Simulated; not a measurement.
## Si (diamond structure), cut as sphere centred on a ring, 62 Si atoms under an ending of 56 H atoms, 1.34 nm across

Method: PBE (plane waves to 420 eV, PAW).

k-points: zone centre alone; occupations: Fermi-Dirac, 0.020 eV; spin polarisation not allowed. No spin-orbit coupling.

 The relaxation kept the symmetry of its start, so a lower minimum of less symmetry isn't excluded.

Levels round the gap, from the highest filled one. The participation number counts the atoms that a level spreads over, the last column its weight on the outer atoms and the ending.

| level | E (eV) | participation number | weight |
|---|---|---|---|
| filled, level 145 | -0.34 | 69 | 0.60 |
| filled, level 146 | -0.34 | 69 | 0.60 |
| filled, level 147 | -0.24 | 41 | 0.45 |
| filled, level 148 | -0.20 | 55 | 0.75 |
| filled, level 149 | -0.20 | 55 | 0.75 |
| filled, level 150 | -0.12 | 62 | 0.69 |
| filled, level 151 | 0.00 | 51 | 0.51 |
| filled, level 152 | 0.00 | 51 | 0.51 |
| empty, level 153 | 2.88 | 61 | 0.56 |
| empty, level 154 | 2.90 | 55 | 0.53 |
| empty, level 155 | 2.90 | 55 | 0.53 |
| empty, level 156 | 3.01 | 59 | 0.54 |
| empty, level 157 | 3.01 | 59 | 0.54 |
| empty, level 158 | 3.07 | 64 | 0.56 |
| empty, level 159 | 3.35 | 75 | 0.79 |
| empty, level 160 | 3.41 | 79 | 0.74 |
